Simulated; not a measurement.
Starting structure for a constructed model of the (111) surface of fcc Cu, a pseudomorphic layer of Fe in the host's stacking (bottom of the slab: a bare face, its two planes held).

```
CELL_PARAMETERS angstrom
      2.56680     0.00000     0.00000
     -1.28340     2.22291     0.00000
      0.00000     0.00000    29.00000
ATOMIC_POSITIONS crystal
  Cu 0.33333 0.66667 0.27918
  Cu 0.66667 0.33333 0.35145
  Cu 0.00000 0.00000 0.42372
  Cu 0.33333 0.66667 0.49599
  Cu 0.66667 0.33333 0.56826
  Cu 0.00000 0.00000 0.64053
  Fe 0.33333 0.66667 0.72082
```

Calculation: PBE (plane waves to 420 eV, PAW).

Model: 7-atom slab, 12.8 Å thick at the start with caps and adatoms (thin: gaps and levels are the slab's own), 17x17x1 mesh, Fermi-Dirac 0.1 eV, dipole correction, 2 atoms held, the rest relaxed; held to the start's symmetry, so lower structures may exist; spin-polarised, no spin-orbit, no U. Held atoms (counted from 1): 1, 2.

### Question
Which atoms move most when this structure relaxes, how far, and what energy is gained?

### Answer
the energy falls by 0.071 eV. In PBE it is, or lies within 0.01 eV a 1x1 cell of, the lowest of the 2 structures of its composition computed so far; subsurface sites and larger cells were not tried. Moves over a fifth of the largest (Å, atoms counted from 1):

| atom | Δx | Δy | Δz |
|---|---|---|---|
| Fe7 | 0.00 | 0.00 | -0.21 |

Path of the relaxation:

```json
[
 {"step": "1", "E − E_final (eV)": "0.071", "largest force component (eV/Å)": "0.571"},
 {"step": "2", "E − E_final (eV)": "0.006", "largest force component (eV/Å)": "0.221"},
 {"step": "3", "E − E_final (eV)": "0.000", "largest force component (eV/Å)": "0.037"},
 {"step": "4", "E − E_final (eV)": "0.000", "largest force component (eV/Å)": "0.001"}
]
```
